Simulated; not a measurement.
Base system: ScBi in the rock salt structure (space group Fm-3m, No. 225; a cell from a computed database, its experimental status unchecked).

```xyz
2
Lattice="0.0000 3.0052 3.0052 3.0052 0.0000 3.0052 3.0052 3.0052 0.0000" Properties=species:S:1:pos:R:3 pbc="T T T"
Sc     3.0052     3.0052     3.0052
Bi     0.0000     0.0000     0.0000
```

Level of theory: r2SCAN/PAW, without spin-orbit coupling.

One change was made to it. Results:

The shortest interatomic distance falls by 0.163 Å (3.005 Å → 2.842 Å); the density grows by 1.416 g/cm³ to 9.18 g/cm³.

Question: Which of these changes matches the shifts?
A) pressure 2.1 GPa
B) pressure 15 GPa
C) pressure 30 GPa
D) pressure 0.9 GPa

Answer: B, pressure 15 GPa. For comparison, the shortest interatomic distance in the other runs: pressure 0.9 GPa gives 2.992 Å; pressure 2.1 GPa gives 2.974 Å; pressure 30 GPa gives 2.745 Å.

Load acts through the strain it causes; cell and atoms are relaxed under it. Whether these cells are dynamically stable was not tested. Competing high-pressure phases were not computed. All final runs are without spin polarisation.
